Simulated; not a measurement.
## MgSe: response to strain

Start from MgSe in the rock salt structure (space group Fm-3m, No. 225; a = 5.391 Å). Axes: x, y, z lie along the cube axes.

Strains are applied to the cell and any free atomic positions relax.

Method: LDA, spin-orbit coupling left out.

Notes on the quantities. energy relative to the base: free energy F; pressure: mean of the normal stresses, compression positive.

| variant | energy relative to the base | band gap | smallest direct gap | pressure |
|---|---|---|---|---|
| base | 0 meV/atom | 1.72 eV | 2.60 eV | 0.00 GPa |
| tensor shear ε_xy = +1.71 % | +3.3 meV/atom | 1.51 eV | 2.41 eV | 0.03 GPa |
| tensor shear ε_xy = +1.43 % | +2.3 meV/atom | 1.55 eV | 2.44 eV | 0.02 GPa |
| tensor shear ε_xy = +0.86 % | +0.8 meV/atom | 1.62 eV | 2.51 eV | 0.01 GPa |
| tensor shear ε_xy = +1.14 % | +1.5 meV/atom | 1.59 eV | 2.48 eV | 0.01 GPa |
| tensor shear ε_xy = +2.00 % | +4.5 meV/atom | 1.47 eV | 2.37 eV | 0.04 GPa |
| tensor shear ε_xy = +0.29 % | +0.1 meV/atom | 1.69 eV | 2.57 eV | 0.00 GPa |
| tensor shear ε_xy = +0.57 % | +0.4 meV/atom | 1.66 eV | 2.54 eV | 0.00 GPa |

Whether these cells are dynamically stable was not tested.
